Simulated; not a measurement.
Pulling apart fcc Pb on a (111) plane

A periodic column of 5 atoms of fcc Pb on a (111) plane, 14.5 Å high with a cross-section of 10.99 Å², is opened rigidly by δ between two planes (Pb and Pb) that lie 2.91 Å apart in the crystal; no atom relaxes. E is the energy per area over the closed crystal. It reaches 0.62 J/m² at δ = 3.5 Å and 0.632 J/m² at 7 Å, which is taken as W, the work of separation into unrelaxed faces. Rose's binding relation, made for metals, has E = W·[1 - (1 + t)·exp(-t)] with t = δ/λ, so each row gives a t, and t should be a line through zero in δ. At large t a small error in W moves t much: 1 % in W is about 0.05 at t = 3. Calculation: PBE (plane waves to 420 eV, PAW). All rows share a 13×13×3 k mesh and Fermi-Dirac smearing of 0.1 eV (energies taken to zero smearing), without spin polarisation or spin-orbit coupling.

```csv
δ (Å),t,E (J/m²)
0.30,0.48,0.053
0.45,0.72,0.103
0.60,0.96,0.158
0.80,1.29,0.234
1.00,1.62,0.304
1.70,?,?
```

The 5 complete rows are fitted with a straight line, t against δ. With u = δ - 0.63, the rows have u = -0.33000, -0.18000, -0.03000, 0.17000, 0.37000. Means: u 0, t 1.014. About the means, the sum of products is 0.50190 and the sum of squares of u is 0.30800; the slope is their ratio. Least squares gives t = 1.014 + 1.630·u. Residuals (row less fit): 0.004, -0.001, -0.005, -0.001, 0.003; standard error 0.004 (degrees of freedom: 3). The slope gives λ = 0.61 Å, and the line's value at δ = 0 is -0.01, where the relation has zero. The relation's largest opening stress is W/(e·λ) = 0.632/(2.718 × 0.61) × 10 = 4 GPa; the steepest step between computed openings has 4 GPa.

Problem. Predict the withheld t at δ = 1.70 from the fit, and compare with the calculation.

Solution. u = 1.07000, so t = 1.014 + 1.630 × 1.07000 = 2.758. The calculation gives 2.76, which the fit meets to the printed digits. The row lies outside the fitted rows, so this is an extrapolation.

 Openings of 0.15, 1.3, 2.2 and 2.8 Å were run too and aren't shown. Only series are tabulated where E rises all the way to W of 0.6 J/m² or more and the shown t lie near a line through zero, so the table doesn't show how often the relation holds.

In energy, the predicted t means E = 0.632 × [1 - (1 + 2.76)·exp(-2.76)] = 0.48 J/m², against 0.48 J/m² from the run.

Each row is one calculation, so residuals can be the form's limits or numerical noise.
